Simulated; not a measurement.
# RbBr, pressure series

The reference is RbBr in the rock salt structure (space group Fm-3m, No. 225).

```xyz
2
Lattice="0.0000 3.4216 3.4216 3.4216 0.0000 3.4216 3.4216 3.4216 0.0000" Properties=species:S:1:pos:R:3 pbc="T T T"
Rb     0.0000     0.0000     0.0000
Br     3.4216     3.4216     3.4216
```

Cell and atoms are relaxed at each pressure.

Computed with an electronic-structure code, PBEsol, PAW, cutoff 420 eV, no spin-orbit coupling.

```json
[
 {"variant": "base", "electron mass": "0.36 mₑ (at Γ)", "band gap": "4.22 eV", "shortest interatomic distance": "3.422 Å"},
 {"variant": "pressure −2 GPa", "electron mass": "0.44 mₑ (at Γ)", "band gap": "3.60 eV", "shortest interatomic distance": "3.822 Å"},
 {"variant": "pressure −1 GPa", "electron mass": "0.38 mₑ (at Γ)", "band gap": "4.03 eV", "shortest interatomic distance": "3.526 Å"},
 {"variant": "pressure 0.3 GPa", "electron mass": "0.36 mₑ (at Γ)", "band gap": "4.27 eV", "shortest interatomic distance": "3.398 Å"},
 {"variant": "pressure 0.7 GPa", "electron mass": "0.35 mₑ (at Γ)", "band gap": "[?]", "shortest interatomic distance": "[?]"},
 {"variant": "pressure 1.5 GPa", "electron mass": "0.35 mₑ (at Γ)", "band gap": "4.43 eV", "shortest interatomic distance": "3.325 Å"},
 {"variant": "pressure 3 GPa", "electron mass": "0.34 mₑ (at Γ)", "band gap": "4.60 eV", "shortest interatomic distance": "3.258 Å"},
 {"variant": "pressure 5 GPa", "electron mass": "0.33 mₑ (at Γ)", "band gap": "4.78 eV", "shortest interatomic distance": "3.191 Å"},
 {"variant": "pressure 7.5 GPa", "electron mass": "0.32 mₑ (at Γ)", "band gap": "4.97 eV", "shortest interatomic distance": "3.128 Å"},
 {"variant": "pressure 10 GPa", "electron mass": "1.2 mₑ along k, 0.38 mₑ across (at X)", "band gap": "4.83 eV", "shortest interatomic distance": "3.079 Å"}
]
```

**Question.** Fill in the withheld entries from the trend.

**Answer.** 
- pressure 0.7 GPa, band gap: 4.33 eV
- pressure 0.7 GPa, shortest interatomic distance: 3.371 Å

Load acts through the strain it causes; cell and atoms are relaxed under it. Effective masses come from finite differences of ±0.01 Å⁻¹. Along k means along the line from Γ to the band edge. No phonon test of stability was made. Competing high-pressure phases were not computed.
